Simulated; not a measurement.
A run: Mg2Sn with a change (biaxial strain +0.79 %, plane normal [001], relaxed out of plane); PBE (PAW, no spin-orbit coupling).

Input:

Input:
```yaml
crystal:
  lattice:
    - [4.8588462305, 0, 0]
    - [0, 4.8588462305, 0]
    - [2.4294231153, -2.4294231153, 3.3953289136]
  atoms:
    - { symbol: Sn, position: [0, 0, 0] }
    - { symbol: Mg, position: [0.75, 0.75, 0.5] }
    - { symbol: Mg, position: [0.25, 0.25, 0.5] }
basis: { ecutwfc: 420, ecutrho_ratio: 4, xc_grid: 2, fft_grid_basis: typed }
kpoints: { mp_grid: { grid: [15, 15, 15] } }
hamiltonian:
  xc: pbe
  dispersion: none
  pseudopotentials: { kind: paw }
scf: { occupations: { method: fermi_dirac, width: 0.1 } }
relax: { f_tol: 0.005, max_steps: 50, cell: { stress_tol: 0.01, fix: [a, b, gamma] } }
output: { forces: true, stress: true }
checkpoint: { write: state.ck, write_every: 1000 }
```

Output (explanatory and most iteration lines left out):

```
Relaxation: its limit of steps is 50 (relax.max_steps)
Pseudopotential: Sn, paw, valence charge 14
Pseudopotential: Mg, paw, valence charge 10
Crystal: 3 atoms, lattice volume = 80.158 Å³
Basis set: ecut = 420 eV, 1535 PW (Γ), exchange–correlation on 72×72×72 points (8 copies of the dense FFT grid, shifted against one another)
Bands: 21, of which v1, the nominal top of the filled ones, is band 17 counted from 1 (16 counted from 0)
Symmetry: 16 space group operations
Space group: I4/mmm (ITA 139), of the structure as read, at distance tolerance 4.3e-5 Å
k-points: 288 of 3375
Functional: x = pbe(κ = 0.804, μ = 0.2195149727645171), c = pbe(β = 0.06672455060314922)
SCF iter   1: F=—  HF=-9872.400111 eV  |F-HF|=—  |Δ(HF+E_count)|=         —  Δρ=3.11e-3  dr2=1.93e-2  ethr=1.77e-3  ⟨swp⟩=6.1  Hψ=30165  notcnv=0
SCF iter   2: F=—  HF=-9872.397323 eV  |F-HF|=—  |Δ(HF+E_count)|=   2.79e-3  Δρ=2.24e-3  dr2=1.05e-2  ethr=5.67e-5  ⟨swp⟩=1.1  Hψ=8392  notcnv=0
SCF 1 converged in 8 iterations: F = -9872.395115 eV  dr2 = 1.42e-8
relax step   1: F+E_penalty+E_count = -9872.39511484 eV  Δ(F+E_penalty+E_count) = +0.000e0 eV  max|allowed force component| = 1.318e-16 eV/Å  Δτ_max = 0.0000 Å  P = -0.463 GPa  Ω = 80.158 Å³  fix = [a, b, gamma]  reactions: a -0.630, b -0.630 GPa  (8 SCF iters, dr2 threshold 1.00e-7 eV, accepted)
[... steps on the carried basis left out ...]
relax step   3: F+E_penalty+E_count = -9872.39518592 eV  Δ(F+E_penalty+E_count) = -2.844e-6 eV  max|allowed force component| = 5.089e-17 eV/Å  Δτ_max = 0.0000 Å  P = -0.388 GPa  Ω = 80.004 Å³  energy of the carried Pulay correction = +8.791e-6 eV  fix = [a, b, gamma]  reactions: a -0.582, b -0.582 GPa  (5 SCF iters, dr2 threshold 9.88e-10 eV, accepted)
Crystal: 3 atoms, lattice volume = 80.004 Å³
SCF iter   1: F=—  HF=-9872.395173 eV  |F-HF|=—  |Δ(HF+E_count)|=         —  Δρ=1.69e-6  dr2=6.49e-10  ethr=6.11e-8  ⟨swp⟩=3.4  Hψ=46171  notcnv=0
SCF iter   2: F=—  HF=-9872.395177 eV  |F-HF|=—  |Δ(HF+E_count)|=   3.69e-6  Δρ=8.64e-7  dr2=4.14e-10  ethr=1.91e-12  ⟨swp⟩=4.0  Hψ=15534  notcnv=0
SCF 4 converged in 6 iterations: F = -9872.395177 eV  dr2 = 5.73e-13
SCF converged after 6 iterations
Free energy (F): -9872.395177 eV
Internal energy: -9872.383863 eV  (E = F + TS)
E sigma→0 (E₀):  -9872.389520 eV
Entropy (-TS):   -0.011314 eV (-3.771 meV/atom)
Fermi energy:    6.653432 eV
--- Forces (eV/Å), atoms counted from 1 ---
  atom   1  Sn    -0.00000000     0.00000000     0.00000000
  atom   2  Mg     0.00000000     0.00000000     0.00000000
  atom   3  Mg    -0.00000000     0.00000000    -0.00000000
--- Stress (GPa, compression-positive) ---
       -0.582256       0.000000       0.000000
        0.000000      -0.582256      -0.000000
        0.000000      -0.000000      -0.000010
  P = ⅓ Tr σ = -0.3882 GPa (-3.882 kbar)
--- Relaxed structure (3 steps of the walk, 3 accepted, 1 SCFs on fresh bases) ---
  cell:  # Å, volume = 80.0041 Å³
    - [4.8588462305, 1.3171133207929203e-22, -3.5776127843277694e-11]
    - [1.3171133356293694e-22, 4.8588462305, 3.5776128044775266e-11]
    - [2.429423115274952, -2.429423115274952, 3.388800785244007]
  atoms:
    - { symbol: Sn, position: [-9.049466877682425e-35, 6.985008639829397e-35, 1.5126113892700833e-34] }
    - { symbol: Mg, position: [0.7500000000000002, 0.7500000000000002, 0.5000000000000001] }
    - { symbol: Mg, position: [0.25, 0.25000000000000006, 0.5000000000000001] }
```

Stability against distortions was not tested. The cell was made from Mg2Sn (space group Fm-3m, No. 225) by this change: biaxial strain +0.79 %, plane normal [001], relaxed out of plane.
